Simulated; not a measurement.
Ti: tensor shear ε_xz = +1.14 %

The reference is Ti in the hcp (Mg type) structure (space group P6_3/mmc, No. 194; a = 2.940 Å, c = 4.654 Å; relaxed with 0.1 eV smearing). Axes: x lies along a and z along c of the hexagonal cell.

Modification: a pure shear with ε_xz = ε_zx = 0.0114; the atoms relax in the strained cell.

The values are results of PBE, PAW, 420 eV (no SOC), not measurements. k-mesh 23×23×13 (Γ-centred); smearing 0.1 eV (Fermi–Dirac).

The volume per atom hardly moves (17.42 Å³ against 17.41 Å³) and the space group changes from P6_3/mmc (No. 194) to C2/c (No. 15). The shortest interatomic distance drops by 0.027 Å (2.880 Å → 2.853 Å) and the energy goes up by 1.1 meV/atom. The pressure (mean of the normal stresses, compression positive) stays 0.0 GPa and the band gap is still zero. The stress (xx, yy, zz, yz, xz, xy; compression positive) comes out as (0.0, 0.0, 0.0, 0.0, -0.9, 0.0) GPa.

Final structure:

```
CELL_PARAMETERS angstrom
      2.93978     0.00000     0.03351
     -1.46989     2.54592    -0.01676
      0.05306     0.00000     4.65400
ATOMIC_POSITIONS crystal
  Ti 0.66667 0.33333 0.75000
  Ti 0.33333 0.66667 0.25000
```

Whether these cells are dynamically stable was not tested. All final runs are without spin polarisation.
